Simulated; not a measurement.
Cl on the 1x1 (100) surface of rock-salt MgO (cut with top plane Mg + O), one in a 2x2 cell, energies for each (36.2 Å²). Energies are against ½ Cl2(g), without zero-point or thermal terms; each row is named by its start. Symmetry held Cl over the hollow and over Mg in those two runs; the site on top of O is not compared here.

All values below come from PBE (plane waves to 420 eV, PAW).

### Question
Which of these three starts ends lowest in energy?
A) bridge Mg-O (span 2.1 Å)
B) hollow Mg-Mg-O-O
C) top Mg

### Answer
A, bridge Mg-O (span 2.1 Å). Adsorption energies: bridge Mg-O (span 2.1 Å) 0.16 eV; hollow Mg-Mg-O-O 0.39 eV; top Mg 0.49 eV. All three are positive, so at this level none of them is stable against Cl2 gas.
